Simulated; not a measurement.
## Na2Te: pressure series

The reference is Na₂Te in the anti-fluorite structure (space group Fm-3m, No. 225).

```
CELL_PARAMETERS angstrom
      0.00000     3.62302     3.62302
      3.62302     0.00000     3.62302
      3.62302     3.62302     0.00000
ATOMIC_POSITIONS crystal
  Na 0.25000 0.25000 0.25000
  Na 0.75000 0.75000 0.75000
  Te 0.00000 0.00000 0.00000
```

Cell and atoms are relaxed at each pressure.

Level of theory: PBEsol, scalar-relativistic without spin-orbit coupling.

Computed cases, in order: pressure −2 GPa; pressure −1 GPa; 0 GPa (base); pressure 0.3 GPa; pressure 0.7 GPa; pressure 1.5 GPa; pressure 3 GPa; pressure 5 GPa; pressure 7.5 GPa; pressure 10 GPa.

Q: Between which two neighbouring cases does the gap turn between direct and indirect?

A: Between pressure 7.5 GPa (2.69 eV, direct at Γ) and pressure 10 GPa (2.75 eV, indirect, Γ → X). The whole series: pressure −2 GPa: 1.71 eV, direct at Γ; pressure −1 GPa: 1.88 eV, direct at Γ; 0 GPa (base): 2.02 eV, direct at Γ; pressure 0.3 GPa: 2.06 eV, direct at Γ; pressure 0.7 GPa: 2.10 eV, direct at Γ; pressure 1.5 GPa: 2.19 eV, direct at Γ; pressure 3 GPa: 2.34 eV, direct at Γ; pressure 5 GPa: 2.51 eV, direct at Γ; pressure 7.5 GPa: 2.69 eV, direct at Γ; pressure 10 GPa: 2.75 eV, indirect, Γ → X.

With Te present, leaving out spin-orbit coupling can change the band edges. Load acts through the strain it causes; cell and atoms are relaxed under it. Stability against distortions was not tested. No other phases were tried under pressure.
